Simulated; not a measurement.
Zinc-blende CdSe (bulk CdSe is normally wurtzite) held on (001) InP takes an in-plane strain of -3.80 % and relaxes by +5.07 % along the normal; a/√2 of the free crystal is 4.382 Å.

Calculation: PBE (plane waves to 420 eV, PAW). Spin–orbit coupling is left out. Its k-point mesh 7×7×5, Fermi–Dirac width 0.01 eV.

Q: Find the Poisson ratio that this response implies and the critical thickness by Matthews and Blakeslee for 60° dislocations in a single layer, h = b (1 − ν/4) [ln(h/b) + 1] / [4π f (1 + ν)].

A: ε⊥/ε∥ = −2ν/(1 − ν) gives ν = 0.40 (an average over this finite strain, with about 0.1 % of mesh error in the strains). With b = a/√2 = 4.38 Å and f = 0.0380, iteration ends at h ≈ 12 Å. The formula is an equilibrium bound; grown layers often stay strained beyond it.
